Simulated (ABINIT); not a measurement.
How far to go with the plane-wave cutoff: KF (I4mm, 2 atoms in the cell)

```yaml
crystal:
  lattice:
    - [0.00000, 2.68838, 2.68838]
    - [2.68838, 0.00000, 2.68838]
    - [2.68838, 2.68838, 0.00000]
  atoms:
    - { symbol: K, position: [0.00930, 0.00930, 0.99070] }
    - { symbol: F, position: [0.50000, 0.50000, 0.50000] }
```

Method: PBE, PAW (JTH v2.0 PBE PAW) (plane waves; ABINIT).

Base settings: pseudos = [K.GGA_PBE-JTH.xml, F.GGA_PBE-JTH.xml]; ecut = 24 Ha; pawecutdg = 48 Ha; pawxcdev = 0; occopt = 3; tsmear = 0.00183747 Ha; ngkpt = 3 3 3; nshiftk = 1; shiftk = 0 0 0; potentials = JTH v2.0 PBE PAW.

Moved along: pawecutdg.

The second cell is the first with its lattice scaled by 0.98.

The mesh stays at the base's, so the ladder's end is converged at best in this setting alone.

Only quantities that move along the ladder and can be compared are tabulated; the gap is left out on so coarse a mesh.

The count of work is k-points × plane waves × bands × iterations; it is no time. 

The starting cell has typed, rounded lattice constants, without a prior relaxation at this level. Its lattice was rescaled by up to half a per cent. One atom was moved a little off its site on purpose.

| ecut | free energy less the last step's (meV/atom) | energy of the compressed cell less the first (meV/atom) | pressure (GPa) | largest difference of a force vector from the last step's (eV/Å) | count of work / last |
|---|---|---|---|---|---|
| 8.2 Ha | 9344.83 | -57.21 | -197.63 | 0.088 | 0.061 |
| 9.4 Ha | 5046.42 | -167.77 | -128.36 | 0.149 | 0.061 |
| 11 Ha | 2257.00 | 23.07 | -69.83 | 0.033 | 0.089 |
| 12 Ha | 1296.75 | 13.11 | -45.24 | 0.030 | 0.10 |
| 13 Ha | 766.47 | 2.85 | -29.53 | 0.014 | 0.11 |
| 14 Ha | 459.88 | 1.54 | -19.19 | 0.002 | 0.13 |
| 16 Ha | 137.26 | 17.38 | -5.98 | 0.001 | 0.14 |
| 19 Ha | 35.47 | 15.02 | 0.16 | 0.001 | 0.20 |
| 21 Ha | 28.70 | 14.88 | 0.89 | 0.000 | 0.25 |
| 24 Ha | 26.09 | 14.86 | 0.76 | 0.000 | 0.27 |
| 26 Ha | 21.70 | 14.92 | 0.59 | 0.000 | 0.30 |
| 28 Ha | 15.82 | 14.97 | 0.54 | 0.000 | 0.31 |
| 32 Ha | 6.38 | 15.04 | 0.68 | 0.000 | 0.43 |
| 35 Ha | 2.71 | 14.88 | 0.84 | 0.000 | 0.46 |
| 41 Ha | 1.06 | 14.93 | 0.98 | 0.000 | 0.66 |
| 47 Ha | 0.84 | 14.93 | 0.97 | 0.000 | 0.73 |
| 56 Ha | 0.00 | 14.88 | 0.96 | 0.000 | 1.0 |

Coarsest ecut that holds the energy of the compressed cell less the first within 1 meV/atom of the last step, with all finer ones: 19 Ha, at 0.20 of the last step's count of work; the step before is off by 2.5 meV/atom.

Coarsest ecut that holds the forces within 0.005 eV/Å of the last step, with all finer ones: 14 Ha, at 0.13 of the last step's count of work; the step before is off by 0.014 eV/Å.

Coarsest ecut that holds the free energy within 5 meV/atom of the last step, with all finer ones: 35 Ha; the step before is off by 6.4 meV/atom.

The energy difference between the two cells stays within 1 meV/atom of the last step's from 19 Ha on, the total only from 47 Ha on: much of the error is common to both cells and cancels.

At the lowest cutoff the pressure lies 199 GPa under the last step's, the usual sign of Pulay stress in an incomplete plane-wave basis.
